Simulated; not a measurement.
**A constructed model of the (111) surface of fcc Ag, a layer of Hf in place of the second plane (bottom of the slab: a bare face, its two planes held)**

Method: PBE (plane waves to 420 eV, PAW).

Slab: 6 atoms, 12.3 Å thick at the start with caps and adatoms (thin: gaps and levels are the slab's own); k 15x15x1, smearing 0.1 eV, dipole-corrected; 2 atoms held, the rest relaxed; held to the start's symmetry, so lower structures may exist; no spin, no spin-orbit, no U. In PBE it lies 0.07 eV a 1x1 cell over the lowest computed structure of the same composition (a layer of Hf in place of the third plane).

```
Property                                              Value
-----------------------------  ----------------------------
work function of the top face                       3.76 eV
energy released by relaxation                      0.018 eV
cost                           very roughly 60 core-seconds
```
